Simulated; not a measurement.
Consider AgBr in the rock salt structure (space group Fm-3m, No. 225; a = 5.7848 Å). Axes: x, y, z lie along the cube axes.

Method: r2SCAN (PAW, no SOC).

Base values:

* **Band gap**: 1.29 eV
* **Pressure**: 0.00 GPa

It is then changed as follows: compressive biaxial strain of 0.36 % in the plane normal to [001], as in epitaxy on a mismatched substrate; the out-of-plane cell vector and the atoms relax.

What happens to the band gap, pressure and out-of-plane strain?

The band gap decreases by 0.02 eV to 1.27 eV; the pressure (mean of the normal stresses, compression positive) goes from zero to 0.16 GPa; the out-of-plane strain amounts to +0.38 %.

No phonon test of stability was made.
